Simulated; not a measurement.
Take Se (space group P3_121, No. 152; a = 4.529 Å, c = 5.042 Å; made of chains) as the base. Axes: x lies along a and z along c of the hexagonal cell.

(Cell as relaxed with PBE.)

Levels (PAW, earlier PAW set): PBE (420 eV, no spin-orbit coupling); r2SCAN (500 eV, scalar-relativistic without spin-orbit coupling).

Each level relaxes its own structure.

```
base                        PBE      r2SCAN
-------------------  ----------  ----------
volume per atom        29.86 Å³    29.25 Å³
lattice parameter a  8.559 bohr  8.516 bohr
band gap                1.04 eV     1.33 eV
```

Perturbation: strain tensor (xx, yy, zz, yz, xz, xy) = (+0.72, +1.86, −0.16, +1.11, −0.88, −1.33) %; the atoms relax in the strained cell.

| quantity | PBE | r2SCAN |
|---|---|---|
| stress (xx, yy, zz, yz, xz, xy; compression positive) | (-0.09, -0.05, -0.08, -0.17, 0.22, 0.08) GPa | (-0.19, -0.11, -0.16, -0.19, 0.30, 0.14) GPa |
| shortest interatomic distance | 4.525 bohr | 4.476 bohr |

In the unstrained crystal, PBE's band gap lies 0.29 eV below r2SCAN's; in the strained one, PBE's shortest interatomic distance lies 0.049 bohr above r2SCAN's (1.1 %). Neither level is exact; r2SCAN is the comparison here, not a measurement.

No phonon test of stability was made. No dispersion term is included, though the crystal is made of layers, chains or molecules, so its spacings can come out too wide.
